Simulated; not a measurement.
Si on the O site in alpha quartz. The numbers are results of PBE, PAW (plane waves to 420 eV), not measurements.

The input as run:

Input:
```yaml
crystal:
  lattice:
    - [10.04225486, 0.0, 0.0]
    - [-5.02112744, 8.69684782, 0.0]
    - [0.0, 0.0, 11.01902412]
  atoms:
    - { symbol: Si, position: [-0.0819056343, 0.1193858059, 0.0856843309] }
    - { symbol: Si, position: [0.2449938469, 0.0070778533, 0.3453789941] }
    - { symbol: Si, position: [0.2534168495, 0.2625559394, -0.0001565418] }
    - { symbol: Si, position: [-0.0111052589, 0.3781481452, 0.2581713943] }
    - { symbol: O, position: [0.0929776365, 0.1708695784, 0.0783814535] }
    - { symbol: O, position: [0.2138239198, 0.1401408767, 0.397077893] }
    - { symbol: O, position: [0.2866320571, 0.4249757912, 0.4510254678] }
    - { symbol: O, position: [0.3706440289, 0.0725336038, 0.2350283122] }
    - { symbol: O, position: [0.4019454091, 0.2973677304, 0.0866126008] }
    - { symbol: Si, position: [0.0056684944, 0.2334257041, 0.6729913494] }
    - { symbol: Si, position: [0.266302418, 0.019356355, 0.8275877835] }
    - { symbol: Si, position: [0.2641975676, 0.2659966072, 0.5017315073] }
    - { symbol: O, position: [0.078282772, 0.3710515045, 0.7728327861] }
    - { symbol: O, position: [0.132519329, 0.2005584296, 0.6117634418] }
    - { symbol: O, position: [0.2411320189, 0.1531327618, 0.8879674033] }
    - { symbol: O, position: [0.2819712479, 0.4273084717, 0.9514578248] }
    - { symbol: O, position: [0.40474004, 0.0993873739, 0.7280909311] }
    - { symbol: O, position: [0.4245684543, 0.3022521386, 0.5612750753] }
    - { symbol: Si, position: [0.0043929224, 0.7537876314, 0.1729791684] }
    - { symbol: Si, position: [0.2316942409, 0.5146888686, 0.3460893491] }
    - { symbol: Si, position: [0.2594725127, 0.7674662777, -0.0039317674] }
    - { symbol: O, position: [0.0875006126, 0.8681419332, 0.2874598842] }
    - { symbol: O, position: [0.1224262943, 0.7208783354, 0.0921306211] }
    - { symbol: O, position: [0.2623852605, 0.6746892295, 0.4072987483] }
    - { symbol: O, position: [0.3113427581, 0.951107696, 0.4565988779] }
    - { symbol: O, position: [0.354036052, 0.5589391776, 0.2272636623] }
    - { symbol: O, position: [0.4083703723, 0.7839132181, 0.0660704394] }
    - { symbol: Si, position: [0.0153231347, 0.7557416156, 0.6711193981] }
    - { symbol: Si, position: [0.2333575826, 0.5016596306, 0.8383107703] }
    - { symbol: Si, position: [0.2880829244, 0.7924194568, 0.5169777013] }
    - { symbol: O, position: [0.1034985376, 0.897858109, 0.764806013] }
    - { symbol: O, position: [0.1359900573, 0.7179314931, 0.6029164751] }
    - { symbol: O, position: [0.2019762837, 0.6329553851, 0.8939218663] }
    - { symbol: O, position: [0.3086398259, 0.9319407976, 0.9313514711] }
    - { symbol: O, position: [0.3690886945, 0.573986108, 0.7359897925] }
    - { symbol: O, position: [0.4367855387, 0.8249881291, 0.6000167472] }
    - { symbol: Si, position: [0.4911451865, 0.2333255012, 0.1701354977] }
    - { symbol: Si, position: [0.7205566729, -0.0306301865, 0.3258064629] }
    - { symbol: Si, position: [0.731823068, 0.2490160251, -0.020160669] }
    - { symbol: O, position: [0.5878967577, 0.3589504638, 0.2745290322] }
    - { symbol: O, position: [0.6063248176, 0.198438607, 0.0874567425] }
    - { symbol: O, position: [0.7097812778, 0.1006563258, 0.3992903452] }
    - { symbol: O, position: [0.8411959539, 0.4042246523, 0.3972218979] }
    - { symbol: O, position: [0.8290598671, 0.0250419959, 0.2060236376] }
    - { symbol: O, position: [0.8862028984, 0.2408510097, 0.0242613226] }
    - { symbol: Si, position: [0.5172524971, 0.2609998677, 0.6587637942] }
    - { symbol: Si, position: [0.7371077759, 0.005587357, 0.8384745095] }
    - { symbol: Si, position: [0.7756986452, 0.253278337, 0.4915778754] }
    - { symbol: O, position: [0.5970505651, 0.401306086, 0.7573860423] }
    - { symbol: O, position: [0.6462050827, 0.2398582423, 0.5831755223] }
    - { symbol: O, position: [0.6696243691, 0.1185031214, 0.8725643863] }
    - { symbol: O, position: [0.7811745995, 0.4207230786, 0.9339875129] }
    - { symbol: O, position: [0.8781360068, 0.078290121, 0.7441778495] }
    - { symbol: O, position: [0.9230844095, 0.2733882539, 0.5673017899] }
    - { symbol: Si, position: [0.474364928, 0.7196304732, 0.1705756571] }
    - { symbol: Si, position: [0.7498091145, 0.4892351738, 0.3319652863] }
    - { symbol: Si, position: [0.7619946159, 0.7709240587, 0.0138164186] }
    - { symbol: O, position: [0.5522339824, 0.8485566375, 0.2765235825] }
    - { symbol: O, position: [0.613896263, 0.7007876355, 0.1022099078] }
    - { symbol: O, position: [0.7172712475, 0.5874949928, 0.4300336894] }
    - { symbol: O, position: [0.7871072443, 0.8826615959, 0.4147472604] }
    - { symbol: O, position: [0.8662956363, 0.593915378, 0.2221499268] }
    - { symbol: O, position: [0.9222248641, 0.8209751379, 0.0817937694] }
    - { symbol: Si, position: [0.5041296867, 0.7346007036, 0.678756053] }
    - { symbol: Si, position: [0.7494000401, 0.5193176132, 0.832824734] }
    - { symbol: Si, position: [0.7614222913, 0.7443520638, 0.5051972153] }
    - { symbol: O, position: [0.5990127837, 0.8424750324, 0.7954305441] }
    - { symbol: O, position: [0.6205902102, 0.7017942701, 0.5992085794] }
    - { symbol: O, position: [0.730873299, 0.6560298854, 0.9003552409] }
    - { symbol: O, position: [0.8043623412, 0.9582867223, 0.9706173946] }
    - { symbol: O, position: [0.8959555938, 0.6003794373, 0.743110672] }
    - { symbol: O, position: [0.9221614227, 0.8021673092, 0.5750649145] }
  host:
    repeats: [2, 2, 2]
    atoms:
      - { symbol: Si, position: [0.0, 0.4766082, 0.3333333] }
      - { symbol: Si, position: [0.4766082, 0.0, 0.6666667] }
      - { symbol: Si, position: [0.5233918, 0.5233918, 0.0] }
      - { symbol: O, position: [0.1588963, 0.744403, 0.5386261] }
      - { symbol: O, position: [0.255597, 0.4144933, 0.2052928] }
      - { symbol: O, position: [0.4144933, 0.255597, 0.7947072] }
      - { symbol: O, position: [0.5855067, 0.8411037, 0.8719594] }
      - { symbol: O, position: [0.744403, 0.1588963, 0.4613739] }
      - { symbol: O, position: [0.8411037, 0.5855067, 0.1280406] }
basis:
  ecutwfc: 420
  ecutrho_ratio: 4
  xc_grid: 2
kpoints:
  mp_grid: { grid: [2, 2, 2] }
hamiltonian:
  xc: pbe
  dispersion: none
  pseudopotentials: { kind: paw }
scf:
  n_extra_bands: 15
  occupations: { method: fermi_dirac, width: 0.01 }
relax:
  f_tol: 0.02
  max_steps: 90
checkpoint:
  write: qp0m0.run
  write_every: 1000
output:
  forces: true
```

Program output, shortened and rounded:

```
Relaxation: its limit of steps is 90 (relax.max_steps)
WARN dft: RAYON_NUM_THREADS=4 ignored (pool sized by the plan → 4); use --threads N
Pseudopotentials: kind: paw
Pseudopotential: Si, paw, valence charge 4
Pseudopotential: O, paw, valence charge 6
Functional definition: PBE
Crystal: 72 atoms, lattice volume = 962.357 Å³
Basis set: ecut = 420 eV, 18793 PW (Γ), exchange–correlation on 144×144×150 points (8 copies of the dense FFT grid, shifted against one another)
Bands: 206, of which v1, the nominal top of the filled ones, is band 191 counted from 1 (190 counted from 0)
Symmetry: 1 space group operations
Space group: P1 (ITA 1), of the structure as read, at distance tolerance 9.9e-5 Å
k-points: 8
Initial density: superposition of atomic densities (neutral atoms: chi_scale 0, normalization atom), corrected by the library's trained network
Initial wavefunctions: pseudopotential atomic-orbital guess
Eigensolver: davidson
Functional: x = pbe(κ = 0.804, μ = 0.219515), c = pbe(β = 0.066725)
SCF iter   1: F=—  HF=-42637.227961 eV  |F-HF|=—  |Δ(HF+E_count)|=         —  Δρ=8.54e-3  dr2=3.07e0  ethr=1.77e-3  ⟨swp⟩=8.0  Hψ=9101  notcnv=0  defer=14
all-band conjugate gradients solve this SCF's bands
preconditioner: auto → Resta (q_TF=auto, 2.339 Å⁻¹)
SCF iter   2: F=—  HF=-42636.450257 eV  |F-HF|=—  |Δ(HF+E_count)|=   7.78e-1  Δρ=4.41e-3  dr2=8.66e-1  ethr=8.04e-4  ⟨swp⟩=3.0  Hψ=2153  notcnv=0  defer=80
SCF iter   3: F=—  HF=-42636.190218 eV  |F-HF|=—  |Δ(HF+E_count)|=   2.60e-1  Δρ=2.50e-3  dr2=5.96e-2  ethr=2.27e-4  ⟨swp⟩=3.2  Hψ=3007  notcnv=0  defer=77
SCF iter   4: F=—  HF=-42636.183315 eV  |F-HF|=—  |Δ(HF+E_count)|=   6.90e-3  Δρ=1.12e-3  dr2=1.76e-2  ethr=1.56e-5  ⟨swp⟩=3.2  Hψ=3661  notcnv=0  defer=75
SCF iter   5: F=—  HF=-42636.182267 eV  |F-HF|=—  |Δ(HF+E_count)|=   1.05e-3  Δρ=4.32e-4  dr2=3.15e-3  ethr=4.60e-6  ⟨swp⟩=2.1  Hψ=2554  notcnv=0  defer=75
SCF iter   6: F=—  HF=-42636.181194 eV  |F-HF|=—  |Δ(HF+E_count)|=   1.07e-3  Δρ=1.94e-4  dr2=3.59e-4  ethr=8.26e-7  ⟨swp⟩=2.0  Hψ=2712  notcnv=0  defer=75
SCF iter   7: F=—  HF=-42636.181233 eV  |F-HF|=—  |Δ(HF+E_count)|=   3.90e-5  Δρ=4.42e-5  dr2=3.62e-5  ethr=9.40e-8  ⟨swp⟩=2.0  Hψ=3079  notcnv=0  defer=75
SCF iter   8: F=-42636.181258 eV  HF=-42636.181258 eV  |F-HF|=5.17e-8  |Δ(HF+E_count)|=   2.53e-5  Δρ=1.84e-5  dr2=6.52e-6  ethr=2.62e-9  ⟨swp⟩=6.0  Hψ=5906  notcnv=0
SCF 1 converged in 8 iterations: F = -42636.181258 eV  dr2 = 6.52e-6
[...]
relax step  21: F+E_penalty+E_count = -42640.26660484 eV  Δ(F+E_penalty+E_count) = -1.903e-2 eV  max|allowed force component| = 2.210e-1 eV/Å  Δτ_max = 0.1668 Å  (7 SCF iters, dr2 threshold 7.83e-6 eV, accepted)
relax step  22: F+E_penalty+E_count = -42640.27865527 eV  Δ(F+E_penalty+E_count) = -1.205e-2 eV  max|allowed force component| = 1.698e-1 eV/Å  Δτ_max = 0.1350 Å  (6 SCF iters, dr2 threshold 1.63e-5 eV, accepted)
relax step  23: F+E_penalty+E_count = -42640.28560630 eV  Δ(F+E_penalty+E_count) = -6.951e-3 eV  max|allowed force component| = 6.525e-2 eV/Å  Δτ_max = 0.0458 Å  (5 SCF iters, dr2 threshold 1.70e-5 eV, accepted)
relax step  24: F+E_penalty+E_count = -42640.28308253 eV  Δ(F+E_penalty+E_count) = +2.524e-3 eV  max|allowed force component| = 1.472e-1 eV/Å  Δτ_max = 0.2000 Å  (8 SCF iters, dr2 threshold 6.29e-7 eV, rejected (line search))
relax step  25: F+E_penalty+E_count = -42640.29242963 eV  Δ(F+E_penalty+E_count) = -6.823e-3 eV  max|allowed force component| = 2.864e-2 eV/Å  Δτ_max = 0.0956 Å  (8 SCF iters, accepted)
relax step  26: F+E_penalty+E_count = -42640.29349526 eV  Δ(F+E_penalty+E_count) = -1.066e-3 eV  max|allowed force component| = 3.558e-2 eV/Å  Δτ_max = 0.0606 Å  (8 SCF iters, accepted)
relax step  27: F+E_penalty+E_count = -42640.29407054 eV  Δ(F+E_penalty+E_count) = -5.753e-4 eV  max|allowed force component| = 2.221e-2 eV/Å  Δτ_max = 0.0090 Å  (6 SCF iters, accepted)
relax step  28: F+E_penalty+E_count = -42640.29436255 eV  Δ(F+E_penalty+E_count) = -2.920e-4 eV  max|allowed force component| = 6.050e-2 eV/Å  Δτ_max = 0.0209 Å  (7 SCF iters, accepted)
relax step  29: F+E_penalty+E_count = -42640.29493002 eV  Δ(F+E_penalty+E_count) = -5.675e-4 eV  max|allowed force component| = 1.486e-2 eV/Å  Δτ_max = 0.0083 Å  (5 SCF iters, dr2 threshold 1.43e-6 eV, accepted)
relax step  30: F+E_penalty+E_count = -42640.29493007 eV  Δ(F+E_penalty+E_count) = -5.259e-8 eV  max|allowed force component| = 1.490e-2 eV/Å  Δτ_max = 0.0000 Å  (3 SCF iters, accepted)
SCF converged after 3 iterations
Stability not checked: this state was not tested for a lower state beside it, because too few of the mixer's solves of this state at the end of the SCF gave a …
Free energy (F): -42640.294930 eV
Harris-Foulkes:  -42640.294930 eV  (|F-HF|=1.07e-8)
Internal energy: -42640.294930 eV  (E = F + TS)
E sigma→0 (E₀):  -42640.294930 eV
Fermi energy:    5.149061 eV
--- Per-component energies (eV) ---
  E_band       = -1727.646516
  E_kinetic    = 9492.917272
  E_local      = -24105.469934  (includes V_loc(G=0)·N_el)
  E_nonlocal   = 2856.454465
  E_hartree    = 8729.057129
  E_xc         = -4875.207102
  E_vxc        = -5631.642417  (∫ρ·V_xc dr)
  E_paw        = -20298.273875  (= ΣΔE_a)
  E_vpaw       = -1798.139096  (= ΣTr[D̂ρ^β])
  E_aug_tail   = 0.121658  (compensation charges beyond the density's cutoff)
  E_ewald      = -14439.894543
  E_smearing   = -0.000000  (= −TS)
  E_closure    = 0.000000  (closes the sum)
  Σ components = -42640.294930   (vs F -42640.294930, Δ=0.00e0)
  [band-id]    e_kinetic+e_local+e_nonlocal+2·e_hartree+e_vxc+e_vpaw+e_augmentation_tail = -1727.643793   (vs E_band -1727.646516, Δ=2.72e-3)
--- Forces (eV/Å), atoms counted from 1 ---
  atom   1  Si    -0.00808368    -0.00801641    -0.01400986
  atom   2  Si    -0.00101587    -0.00206881     0.00132444
  atom   3  Si     0.00052291     0.00210544    -0.00115349
  atom   4  Si     0.01341307    -0.00235173    -0.01008482
  atom   5  O      0.00216326     0.00019226     0.00126292
  atom   6  O      0.00143480    -0.00103986     0.00031797
  atom   7  O      0.00031431    -0.00450434    -0.00185948
  atom   8  O      0.00174788     0.00236251     0.00191494
  atom   9  O      0.00194311    -0.00124561     0.00071056
  atom  10  Si     0.00187576    -0.00078387     0.00178620
  atom  11  Si     0.00227246    -0.00152777     0.00391534
  atom  12  Si    -0.00067231     0.00154697     0.00050112
  atom  13  O     -0.00020492    -0.00160708    -0.00156261
  atom  14  O     -0.00020082    -0.00082713     0.00378597
  atom  15  O     -0.00134208     0.00167623     0.00293554
  atom  16  O      0.00062368    -0.00026225    -0.00123373
  atom  17  O     -0.00257341     0.00159489     0.00075024
  atom  18  O      0.00046191    -0.00015990    -0.00139400
  atom  19  Si     0.00270333    -0.00048662     0.00059328
  atom  20  Si     0.00460167     0.00767235     0.00362580
  atom  21  Si     0.00189603    -0.00218422    -0.00003664
  atom  22  O      0.00090774    -0.00133015    -0.00470956
  atom  23  O     -0.00214830     0.00132764    -0.00087487
  atom  24  O     -0.01300585     0.00969467     0.01091456
  atom  25  O     -0.00149775     0.00258820    -0.00071870
  atom  26  O     -0.00828708    -0.00379330     0.00448346
  atom  27  O     -0.00378124     0.00146538     0.00158903
  atom  28  Si    -0.00297075    -0.00102362     0.00188322
  atom  29  Si    -0.00103426     0.00124259    -0.00028290
  atom  30  Si     0.00878469     0.00222472    -0.00566334
  atom  31  O      0.00448322     0.00057666    -0.00226826
  atom  32  O      0.00192453    -0.00003029     0.00157090
  atom  33  O      0.00299909     0.00217164     0.00184977
  atom  34  O     -0.00239894     0.00459392    -0.00433626
  atom  35  O      0.00119162    -0.00218803     0.00127632
  atom  36  O     -0.00021755    -0.00540497    -0.00576990
  atom  37  Si     0.00321160    -0.00082462    -0.00507059
  atom  38  Si     0.00602156    -0.00592744    -0.01200793
  atom  39  Si     0.01149161    -0.00162529     0.00251614
  atom  40  O     -0.00083106    -0.00158095     0.00223714
  atom  41  O     -0.00250755    -0.00144389     0.00280340
  atom  42  O     -0.00780551     0.00342211     0.00217566
  atom  43  O     -0.00660924     0.00002507     0.00196456
  atom  44  O     -0.00652569    -0.00106463     0.01489824
  atom  45  O     -0.01285810     0.00326645    -0.00251420
  atom  46  Si     0.00054342     0.00012435     0.00145931
  atom  47  Si    -0.00247423    -0.00335131     0.00302945
  atom  48  Si    -0.00050922    -0.00217819    -0.00009108
  atom  49  O     -0.00338322    -0.00154703     0.00191479
  atom  50  O      0.00011198     0.00002490    -0.00141531
  atom  51  O      0.00547190     0.00469379     0.00512255
  atom  52  O     -0.00362922     0.00252390    -0.00444760
  atom  53  O      0.00122937     0.00330447    -0.00328005
  atom  54  O     -0.00058504    -0.00174914     0.00474489
  atom  55  Si    -0.00242935     0.00102489    -0.00280626
  atom  56  Si     0.00420858    -0.00045298    -0.00124283
  atom  57  Si    -0.00115316     0.00032181    -0.00055156
  atom  58  O      0.00817200    -0.00269275    -0.00483142
  atom  59  O      0.00004811    -0.00028167     0.00262843
  atom  60  O      0.00038579     0.00111436    -0.00304943
  atom  61  O      0.00295313    -0.00106063     0.00319062
  atom  62  O     -0.00373482     0.00281484    -0.00018627
  atom  63  O      0.00723684     0.00111833     0.00241316
  atom  64  Si    -0.00160547     0.00149866     0.00174519
  atom  65  Si     0.00496741    -0.00176494     0.00194209
  atom  66  Si    -0.00037085    -0.00018378     0.00130474
  atom  67  O     -0.00242988     0.00367804    -0.00328956
  atom  68  O      0.00001813    -0.00164058     0.00273466
  atom  69  O     -0.00385674     0.00053212    -0.00042353
  atom  70  O     -0.00111621    -0.00231223    -0.00056119
  atom  71  O     -0.00008572     0.00185459    -0.00301521
  atom  72  O      0.00156642    -0.00184793    -0.00110740
  max |Σ_I F_I| component: 3.32e-5 eV/Å
--- Band table ---
  band table: none
--- Relaxed structure (30 steps of the walk, 27 accepted, 0 SCFs on fresh bases) ---
  F+E_penalty+E_count = -42640.29493007 eV   max|allowed force component| = 1.490e-2 eV/Å
  atoms:
    - { symbol: Si, position: [-0.001985, 0.231612, 0.161351] }
    - { symbol: Si, position: [0.249809, 0.011048, 0.334305] }
    - { symbol: Si, position: [0.256376, 0.249835, -0.003214] }
    - { symbol: Si, position: [0.017976, 0.412897, 0.299863] }
    - { symbol: O, position: [0.132999, 0.201593, 0.106746] }
    - { symbol: O, position: [0.213153, 0.139083, 0.390327] }
    - { symbol: O, position: [0.309806, 0.428998, 0.446299] }
    - { symbol: O, position: [0.377445, 0.081700, 0.226584] }
    - { symbol: O, position: [0.421470, 0.283110, 0.050652] }
    - { symbol: Si, position: [-0.011474, 0.231536, 0.658682] }
    - { symbol: Si, position: [0.235167, -0.010050, 0.835382] }
    - { symbol: Si, position: [0.262661, 0.261519, 0.501969] }
    - { symbol: O, position: [0.064650, 0.359781, 0.765516] }
    - { symbol: O, position: [0.117312, 0.202369, 0.594547] }
    - { symbol: O, position: [0.192785, 0.110462, 0.898070] }
    - { symbol: O, position: [0.282467, 0.404985, 0.929092] }
    - { symbol: O, position: [0.386991, 0.082742, 0.751308] }
    - { symbol: O, position: [0.409605, 0.275744, 0.574034] }
    - { symbol: Si, position: [0.003274, 0.739527, 0.175209] }
    - { symbol: Si, position: [0.275533, 0.528478, 0.345451] }
    - { symbol: Si, position: [0.247808, 0.742210, 0.004505] }
    - { symbol: O, position: [0.092032, 0.871011, 0.277626] }
    - { symbol: O, position: [0.120500, 0.688056, 0.115063] }
    - { symbol: O, position: [0.310309, 0.690069, 0.409782] }
    - { symbol: O, position: [0.313785, 0.950782, 0.445171] }
    - { symbol: O, position: [0.397019, 0.577656, 0.231433] }
    - { symbol: O, position: [0.410376, 0.774660, 0.060707] }
    - { symbol: Si, position: [-0.002923, 0.735155, 0.654378] }
    - { symbol: Si, position: [0.222227, 0.485395, 0.832511] }
    - { symbol: Si, position: [0.285934, 0.793061, 0.509665] }
    - { symbol: O, position: [0.090446, 0.872389, 0.752068] }
    - { symbol: O, position: [0.114559, 0.706378, 0.570911] }
    - { symbol: O, position: [0.186306, 0.606045, 0.903625] }
    - { symbol: O, position: [0.269917, 0.897867, 0.941171] }
    - { symbol: O, position: [0.353561, 0.572655, 0.729238] }
    - { symbol: O, position: [0.415447, 0.831643, 0.613416] }
    - { symbol: Si, position: [0.502863, 0.239006, 0.158942] }
    - { symbol: Si, position: [0.735069, 0.000394, 0.328188] }
    - { symbol: Si, position: [0.761758, 0.253938, -0.007599] }
    - { symbol: O, position: [0.574469, 0.377352, 0.258309] }
    - { symbol: O, position: [0.636496, 0.211412, 0.101111] }
    - { symbol: O, position: [0.700502, 0.128284, 0.390160] }
    - { symbol: O, position: [0.757853, 0.414414, 0.445327] }
    - { symbol: O, position: [0.874677, 0.069888, 0.229585] }
    - { symbol: O, position: [0.920854, 0.269758, 0.043197] }
    - { symbol: Si, position: [0.502421, 0.234274, 0.673692] }
    - { symbol: Si, position: [0.742278, -0.005079, 0.835281] }
    - { symbol: Si, position: [0.749937, 0.258185, 0.496617] }
    - { symbol: O, position: [0.589903, 0.381617, 0.764438] }
    - { symbol: O, position: [0.623876, 0.196290, 0.606005] }
    - { symbol: O, position: [0.695825, 0.115656, 0.892610] }
    - { symbol: O, position: [0.797878, 0.415509, 0.930461] }
    - { symbol: O, position: [0.855884, 0.071428, 0.718699] }
    - { symbol: O, position: [0.914651, 0.292122, 0.554304] }
    - { symbol: Si, position: [0.507619, 0.737385, 0.159802] }
    - { symbol: Si, position: [0.722708, 0.500821, 0.335140] }
    - { symbol: Si, position: [0.781064, 0.772269, -0.003555] }
    - { symbol: O, position: [0.581294, 0.878578, 0.256345] }
    - { symbol: O, position: [0.639086, 0.716604, 0.091140] }
    - { symbol: O, position: [0.688246, 0.627723, 0.395589] }
    - { symbol: O, position: [0.781635, 0.921010, 0.436493] }
    - { symbol: O, position: [0.866510, 0.587646, 0.240723] }
    - { symbol: O, position: [0.934260, 0.799535, 0.068911] }
    - { symbol: Si, position: [0.488756, 0.738489, 0.680761] }
    - { symbol: Si, position: [0.751182, 0.502904, 0.829158] }
    - { symbol: Si, position: [0.742397, 0.759491, 0.500128] }
    - { symbol: O, position: [0.583874, 0.843308, 0.795550] }
    - { symbol: O, position: [0.600528, 0.706761, 0.594221] }
    - { symbol: O, position: [0.733733, 0.639242, 0.893607] }
    - { symbol: O, position: [0.822744, 0.936296, 0.934586] }
    - { symbol: O, position: [0.885629, 0.576056, 0.726257] }
    - { symbol: O, position: [0.895814, 0.783444, 0.569001] }
```
